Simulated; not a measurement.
Unnamed-code run on a (001) slab of FeNiPt6 (cut from a parent of space group no. 123; 8 atoms in the cell): self-consistent single point.

Level of theory: LDA (PW92), default PAW files made with PBE (plane waves; the unnamed code).

```yaml
crystal:
  lattice:
    - [3.85833, 0.00000, 0.00000]
    - [0.00000, 3.85833, 0.00000]
    - [0.00000, 0.00000, 19.76610]
  atoms:
    - { symbol: Fe, position: [0.00000, 0.00000, 0.64586], spin: 4.0 }
    - { symbol: Ni, position: [0.00000, 0.00000, 0.45170], spin: 2.0 }
    - { symbol: Pt, position: [0.50000, 0.50000, 0.64586] }
    - { symbol: Pt, position: [0.50000, 0.50000, 0.45170] }
    - { symbol: Pt, position: [0.50000, 0.00000, 0.35414] }
    - { symbol: Pt, position: [0.50000, 0.00000, 0.54927] }
    - { symbol: Pt, position: [0.00000, 0.50000, 0.35414] }
    - { symbol: Pt, position: [0.00000, 0.50000, 0.54927] }
```
(The spins are starting values, not results.)

Reference input (self-consistent single point, DFT, LDA (PW92), plane waves, default PAW files made with PBE): basis.ecutwfc = 420 eV; kpoints.mp_grid.grid = 5 5 1; hamiltonian.xc = lda; hamiltonian.pseudopotentials = {kind: paw} (the program's default PAW files); magnetization.spin_polarized = true; scf.occupations.method = gaussian; scf.occupations.width = 0.1 eV. This run's input differs from it in these lines:

Unnamed-code input:
```diff
@@ -15,3 +15,3 @@
 basis:
-  ecutwfc: 420.0
+  ecutwfc: 355.0
 kpoints:
```

Output (repeated stretches shortened):

```
SCF iter   1: F=—  HF=-83660.203812 eV  |F-HF|=—  |Δ(HF+E_count)|=         —  Δρ=6.22e-2 (↑4.07e-2 ↓6.22e-2)  dr2=1.90e1  dr2_m=4.16e0  M=4.108 μB ∫|m|=4.341 μB  β_m=0.30  ethr=3.10e-3  ⟨swp⟩=7.5  Hψ=4563  notcnv=0  defer=26
Mixer restart at iter 1: flushing history
all-band conjugate gradients solve this SCF's bands
preconditioner: auto → LDOS
spin=Collinear: LDOS preconditioning applied to the charge; magnetization (m = ρ↑ − ρ↓) channel mixes plain (no charge-response kernel on spin).
   [... lines left out ...]
iter 26 met the thresholds in force, and the SCF goes on: an eigenvalue changes by 4.73 meV, over its tolerance of 1.00 meV (output.eigenvalues, Limitations)
SCF iter  26: F=-83658.859325 eV  HF=-83658.859325 eV  |F-HF|=1.63e-9  |Δ(HF+E_count)|=  4.07e-10  Δρ=4.80e-7 (↑1.08e-7 ↓4.80e-7)  dr2=1.69e-9  dr2_m=9.98e-11  M=5.377 μB ∫|m|=5.575 μB  β_m=1.00  ethr=1.00e-12  ⟨swp⟩=1.1  Hψ=2323  notcnv=0  κ⁻¹=1.6e-3(r=3)
SCF iter  27: F=-83658.859325 eV  HF=-83658.859325 eV  |F-HF|=2.76e-10  |Δ(HF+E_count)|=  1.31e-10  Δρ=1.85e-7 (↑6.52e-8 ↓1.85e-7)  dr2=2.89e-10  dr2_m=1.54e-11  M=5.377 μB ∫|m|=5.575 μB  ethr=1.00e-12  ⟨swp⟩=1.1  Hψ=2211  notcnv=0
SCF 1 converged in 27 iterations: F = -83658.859325 eV  dr2 = 2.89e-10
an eigenvalue changed by more than its tolerance at an iteration that met the thresholds in force, so the SCF went on 4 times, its first undamped step at …
Magnetization: 5.3769 μB (73.6885 up, 68.3115 down)
Absolute magnetization: 5.5758 μB (∫|ρ↑−ρ↓|, with the PAW one-centre terms)
Spin contamination: 0.2036 ħ² per cell (⟨S²⟩ above its minimum at these occupations)
Per-site moments (μB) at R_I (Å): [(3.2420707712005923, 1.1195921153355266), (0.7172860374634052, 1.125180950167903), (0.2614049892401774, 1.1195921153355266), (0.22620373041392003, 1.125180950167903), (0.17490003106248592, 1.125180950167903), [...]
Free energy (F): -83658.859325 eV
Internal energy: -83658.786522 eV  (E = F + TS)
   [... lines left out ...]
Fermi energy:    4.941412 eV
   [... lines left out ...]
  atom   8  Pt     0.00000000     0.00000000     0.12395417
--- Stress (GPa, compression-positive) ---
       -7.744177       0.000000       0.000000
        0.000000      -7.744177       0.000000
        0.000000       0.000000      -4.391459
  P = ⅓ Tr σ = -6.6266 GPa (-66.266 kbar)
  The stress holds the Pulay correction. Without it, at fixed plane waves, as pw.x and ABINIT print it: P = -7.2396 GPa
```

The run converged in 27 iterations. 

The starting cell comes from a database of computed structures (which also holds hypothetical and non-ambient phases and stackings), without a prior relaxation at this level. The slab is cut from that crystal, and its faces are unrelaxed. Its lattice was rescaled by up to half a per cent. Spin-orbit coupling is off. The magnetic order is the one reached from the typed start; others were not searched systematically. The two faces of this cut differ, and no dipole correction was used. The stress and pressure are taken over the whole cell, vacuum included, so they depend on the cell's height and are not those of the bulk material. The cutoff lies below the one recommended for these files.

These are the values that this program gave, and no reference: magnetic slabs can end in a higher state.

Cost on one core of a shared machine: roughly 80 s.
